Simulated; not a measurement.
# Hypothetical CsCl type CrSe, element substitutions

Consider CrSe in the CsCl type structure (space group Pm-3m, No. 221; ferromagnetic; a hypothetical phase, not in the database extracts checked).

```
CrSe
1.0
    3.21071     0.00000     0.00000
    0.00000     3.21071     0.00000
    0.00000     0.00000     3.21071
Cr Se
1 1
Cartesian
  0.00000   0.00000   0.00000
  1.60535   1.60535   1.60535
```

Each row replaces one element on all its sites; cell and atoms are relaxed.

Computed with PBEsol (plane waves to 420 eV, PAW, no SOC).

| change | density | shortest interatomic distance |
|---|---|---|
| base | 6.57 g/cm³ | 2.781 Å |
| Cr → Mo | ___ | 2.690 Å |
| Cr → W | ___ | ___ |
| Se → O | 6.77 g/cm³ | ___ |

Task: Some entries are withheld; estimate them.

Result: 
- Cr → Mo, density: 9.69 g/cm³
- Cr → W, density: 14.47 g/cm³
- Cr → W, shortest interatomic distance: 2.695 Å
- Se → O, shortest interatomic distance: 2.213 Å

Stability against distortions was not tested. As relaxed here, MoSe, WSe and CrO are hypothetical phases, not in the database extracts checked. No Hubbard U is applied and the magnetic state is the run's own (CrO ferromagnetic); other magnetic orders, which need larger cells, were not tried and can change the densities and distances. Spin-polarised in the final run: base and CrO; the other runs are not.

The program is a code for electronic structure.
